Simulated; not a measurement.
# C, thickness series

Take C in the diamond structure (space group Fd-3m, No. 227) as the base.

```
CELL_PARAMETERS angstrom
      0.00000     1.78014     1.78014
      1.78014     0.00000     1.78014
      1.78014     1.78014     0.00000
ATOMIC_POSITIONS crystal
  C  0.00000 0.00000 0.00000
  C  0.25000 0.25000 0.25000
```

Cartesian axes are those of the cell as printed.

Free-standing slabs (2 atom(s) a layer) normal to [110] with 15 Å of vacuum; in-plane cell held at bulk.

The values are results of r2SCAN (PAW; 500 eV plane waves; no SOC), not measurements.

Notes on the quantities. excess energy per area of both faces: slab less bulk energy over the cell's area: twice a surface energy; uncertain by up to 0.3 J/m²; layer's space group: with vacuum.

| change | band gap | excess energy per area of both faces | layer's space group | shortest interatomic distance |
|---|---|---|---|---|
| base | 4.36 eV | – | – | 1.542 Å |
| 1 layer (relaxed into straight, evenly spaced chains) | – | – | – | 1.259 Å |
| 2 layers (relaxed into a rippled, graphene-like sheet of three-bonded atoms, no longer diamond; its excess energy is not twice a surface energy) | zero | 5.6 J/m² | Pmna (No. 53) | 1.305 Å |
| 3 layers | zero | 11.1 J/m² | Pmma (No. 51) | 1.438 Å |
| 4 layers | zero | ___ | Pmna (No. 53) | ___ |
| 5 layers | zero | 11.3 J/m² | Pmma (No. 51) | 1.430 Å |
| 6 layers | zero | 11.2 J/m² | Pmna (No. 53) | 1.429 Å |
| 7 layers | zero | 11.3 J/m² | Pmma (No. 51) | 1.429 Å |

Question: What belongs in the blanks?

Answer: 
- 4 layers, excess energy per area of both faces: 10.7 J/m²
- 4 layers, shortest interatomic distance: 1.427 Å

The excess energy carries the mismatch between the slab's and the bulk's meshes. No phonon test of stability was made. The slabs have bare faces and were run without spin polarisation; their zero gaps are not those of bulk diamond.
